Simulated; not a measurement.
Start of a relaxation of tetragonal BaTiO3 (1 0 0) on zinc-blende InAs (1 1 1) (film strained to the substrate, faces as cut), prepared with a machine-learned potential:

```yaml
crystal:
  lattice:
    - [7.57589, 0.00000, -0.02213]
    - [0.00000, 4.37394, 0.03600]
    - [0.23821, -0.33230, 26.79820]
  atoms:
    - { symbol: As, position: [0.87686, 0.75545, 0.06747] }
    - { symbol: As, position: [0.17502, 0.57206, 0.08091] }
    - { symbol: As, position: [0.58695, 0.31302, 0.18445] }
    - { symbol: As, position: [0.07253, 0.76796, 0.17787] }
    - { symbol: As, position: [0.22592, 0.33575, 0.31279] }
    - { symbol: As, position: [0.73146, 0.82185, 0.31834] }
    - { symbol: As, position: [0.87314, 0.31200, 0.45399] }
    - { symbol: As, position: [0.36845, 0.82866, 0.45061] }
    - { symbol: In, position: [0.41605, 0.81666, 0.15611] }
    - { symbol: In, position: [0.88647, 0.25276, 0.13006] }
    - { symbol: In, position: [0.05957, 0.83843, 0.27836] }
    - { symbol: In, position: [0.56745, 0.32088, 0.28390] }
    - { symbol: In, position: [0.70650, 0.80835, 0.41776] }
    - { symbol: In, position: [0.19812, 0.33737, 0.41163] }
    - { symbol: In, position: [0.36325, 0.51273, 0.53621] }
    - { symbol: In, position: [0.92874, 0.44960, 0.55353] }
    - { symbol: Ba, position: [0.14566, 0.95516, 0.65010] }
    - { symbol: Ba, position: [0.64316, 0.95618, 0.64830] }
    - { symbol: O, position: [0.39397, 0.41960, 0.65110] }
    - { symbol: O, position: [0.89514, 0.43306, 0.63133] }
    - { symbol: Ba, position: [0.14671, 0.96270, 0.80455] }
    - { symbol: Ba, position: [0.63458, 0.96291, 0.80421] }
    - { symbol: Ti, position: [0.39290, 0.47070, 0.72401] }
    - { symbol: Ti, position: [0.89208, 0.47408, 0.73247] }
    - { symbol: O, position: [0.39347, 0.88715, 0.72440] }
    - { symbol: O, position: [0.89158, 0.88869, 0.72394] }
    - { symbol: O, position: [0.39052, 0.42829, 0.79798] }
    - { symbol: O, position: [0.89099, 0.44220, 0.79997] }
    - { symbol: O, position: [0.13591, 0.39229, 0.72134] }
    - { symbol: O, position: [0.64910, 0.39038, 0.72114] }
    - { symbol: Ba, position: [0.13849, 0.98453, 0.96119] }
    - { symbol: Ba, position: [0.63625, 0.97704, 0.95876] }
    - { symbol: Ti, position: [0.38891, 0.48217, 0.88296] }
    - { symbol: Ti, position: [0.88938, 0.48343, 0.88484] }
    - { symbol: O, position: [0.38917, 0.89952, 0.88163] }
    - { symbol: O, position: [0.88913, 0.90038, 0.88253] }
    - { symbol: O, position: [0.39121, 0.43349, 0.95165] }
    - { symbol: O, position: [0.88474, 0.42924, 0.95231] }
    - { symbol: O, position: [0.13869, 0.40441, 0.87666] }
    - { symbol: O, position: [0.63991, 0.40515, 0.87603] }
```

Method: PBE (plane waves to 420 eV, PAW). No spin–orbit coupling; the runs are not spin-polarised. Its k-point mesh 3×5×1, Fermi–Dirac width 0.05 eV.

Held fixed: cell quantities a, b, gamma; free forces relaxed under 0.04 eV/Å.

What does it relax into, and how much energy is released?

The energy falls by 1.479 eV, and the end has space group P1.

```yaml
crystal:
  lattice:
    - [7.57488, -0.00140, 0.12569]
    - [-0.00007, 4.37384, 0.04667]
    - [0.76082, -0.26600, 26.69269]
  atoms:
    - { symbol: As, position: [0.84026, 0.75156, 0.06970] }
    - { symbol: As, position: [0.13191, 0.90449, 0.09737] }
    - { symbol: As, position: [0.57947, 0.64665, 0.18949] }
    - { symbol: As, position: [0.03131, 0.10359, 0.18407] }
    - { symbol: As, position: [0.20980, 0.44107, 0.31712] }
    - { symbol: As, position: [0.70681, 0.93922, 0.31979] }
    - { symbol: As, position: [0.83255, 0.46066, 0.46150] }
    - { symbol: As, position: [0.34144, 0.96523, 0.45589] }
    - { symbol: In, position: [0.26231, 0.52884, 0.16403] }
    - { symbol: In, position: [0.74139, 0.24208, 0.12855] }
    - { symbol: In, position: [0.04421, 0.93870, 0.28580] }
    - { symbol: In, position: [0.55099, 0.43545, 0.28325] }
    - { symbol: In, position: [0.68161, 0.96545, 0.42034] }
    - { symbol: In, position: [0.16304, 0.46062, 0.41767] }
    - { symbol: In, position: [0.43854, 0.45788, 0.52582] }
    - { symbol: In, position: [0.03422, 0.38137, 0.54842] }
    - { symbol: Ba, position: [0.18905, 0.85803, 0.64986] }
    - { symbol: Ba, position: [0.68461, 0.86000, 0.64550] }
    - { symbol: O, position: [0.43164, 0.29744, 0.65175] }
    - { symbol: O, position: [0.92663, 0.27357, 0.62069] }
    - { symbol: Ba, position: [0.16624, 0.85994, 0.80208] }
    - { symbol: Ba, position: [0.65288, 0.86062, 0.80187] }
    - { symbol: Ti, position: [0.42467, 0.36281, 0.72175] }
    - { symbol: Ti, position: [0.92018, 0.37016, 0.73161] }
    - { symbol: O, position: [0.42383, 0.77837, 0.72245] }
    - { symbol: O, position: [0.92171, 0.78158, 0.72053] }
    - { symbol: O, position: [0.41022, 0.31767, 0.79738] }
    - { symbol: O, position: [0.90940, 0.33771, 0.79907] }
    - { symbol: O, position: [0.16295, 0.28705, 0.71988] }
    - { symbol: O, position: [0.68179, 0.28160, 0.71968] }
    - { symbol: Ba, position: [0.13208, 0.89108, 0.95617] }
    - { symbol: Ba, position: [0.63629, 0.88662, 0.95485] }
    - { symbol: Ti, position: [0.39644, 0.37508, 0.88083] }
    - { symbol: Ti, position: [0.89665, 0.38029, 0.88263] }
    - { symbol: O, position: [0.39651, 0.79099, 0.87943] }
    - { symbol: O, position: [0.89705, 0.79719, 0.88021] }
    - { symbol: O, position: [0.38606, 0.31850, 0.94989] }
    - { symbol: O, position: [0.88607, 0.32323, 0.95014] }
    - { symbol: O, position: [0.14670, 0.29617, 0.87512] }
    - { symbol: O, position: [0.64860, 0.29767, 0.87522] }
```
